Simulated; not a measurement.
# Pressure series in SnTe

Take SnTe in the rock salt structure (space group Fm-3m, No. 225) as the base.

```
CELL_PARAMETERS angstrom
      0.00000     3.20463     3.20463
      3.20463     0.00000     3.20463
      3.20463     3.20463     0.00000
ATOMIC_POSITIONS crystal
  Te 0.00000 0.00000 0.00000
  Sn 0.50000 0.50000 0.50000
```

Cell and atoms are relaxed at each pressure.

Calculations: PBE/PAW, no spin-orbit coupling, earlier PAW set.

Notes on the quantities. enthalpy: H = E + PV relative to the base's energy.

```
variant            band gap       enthalpy  lattice parameter a
-----------------  --------  -------------  -------------------
base                0.05 eV              –              6.409 Å
pressure −2 GPa     0.20 eV  -0.42 eV/atom              6.530 Å
pressure −1 GPa     0.12 eV  -0.21 eV/atom              6.466 Å
pressure 0.9 GPa       zero  +0.18 eV/atom              6.365 Å
pressure 15 GPa        zero  +2.71 eV/atom              5.946 Å
pressure 22.5 GPa      zero  +3.90 eV/atom              5.813 Å
pressure 30 GPa        zero  +5.02 eV/atom              5.709 Å
```

With Te present, leaving out spin-orbit coupling can change the band edges. Load acts through the strain it causes; cell and atoms are relaxed under it. Whether these cells are dynamically stable was not tested. Competing high-pressure phases were not computed. The final runs are not spin-polarised. A zero or small gap of SnTe can be the functional's error rather than a property of the material.
